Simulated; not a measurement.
Ligand and proton exchange on Si surfaces

Thin periodic slabs, each step in the surface cell of its own model. Method: PBE-D3(BJ) (plane waves to 420 eV, PAW). Electronic energies at 0 K: ends relaxed, saddle points by climbing-image NEB or a search from the band's top, no zero-point energy. Cells are small and meshes coarse, so shifts of a tenth of an eV or more with better settings are possible. Spin is allowed only where an open shell was expected (on metallic slabs mostly not); no spin-orbit coupling or Hubbard U; saddle order mostly unchecked; each end was relaxed from one prepared geometry.

```tsv
step	reaction energy (eV)	barrier (eV)
Si(100)-2x1:H with two OH: the surface fragment of DMZ exchanges a second ligand with a neighbouring O-H group, starting from the surface left by an earlier step (DMZ exchanges a ligand with a surface O-H group and alkane forms), after CH4 has left	-0.22	1.16
Si(100)-2x1:H with two OH: BCl3 exchanges a ligand with a surface O-H group and HCl forms	0.07	0.97
Si(100)-2x1:H with one OH: HfCl4 exchanges a ligand with a surface O-H group and HCl forms	0.43	0.57
Si(100)-2x1:H with two OH: the surface fragment of TMA exchanges a second ligand with a neighbouring O-H group, starting from the surface left by an earlier step (TMA exchanges a ligand with a surface O-H group and alkane forms), after CH4 has left	-0.84	0.48
Si(100)-2x1:H with one OH: TMA exchanges a ligand with a surface O-H group and alkane forms	-1.13	0.38
Si(100)-2x1:H with two OH: H2O attacks the fragment of SnMe4 (once exchanged) and alkane forms, starting from the surface left by an earlier step (SnMe4 exchanges a ligand with a surface O-H group and alkane forms), after CH4 has left	-0.36	1.50
Si(100)-2x1:H with two OH: TaF5, bound to one O-H group, takes the H of a neighbouring group, which it binds too	0.65	?
```

### Question
Fit a straight line of barrier against reaction energy to the complete rows, predict the missing barrier, and say how far such a line can be trusted here.

### Answer
Means: reaction energy -0.342, barrier 0.843 eV. Sum of products of deviations 0.414, sum of squared deviations of the reaction energy 1.650, so slope = 0.25 and intercept = 0.93 eV; the rows scatter about the line by 0.38 eV (root mean square). Prediction: 0.25 x (0.65) + 0.93 = 1.09 eV. The computed barrier is 1.11 eV, a miss of 0.02 eV, within the scatter of the fit. The scatter is nearly as large as the spread of the barriers (0.40 eV), so the reaction energy explains little in this set.

Here TMA is trimethylaluminium monomer, Al(CH3)3; DMZ is dimethylzinc; SnMe4 is tetramethyltin; TaF5 is the monomer.
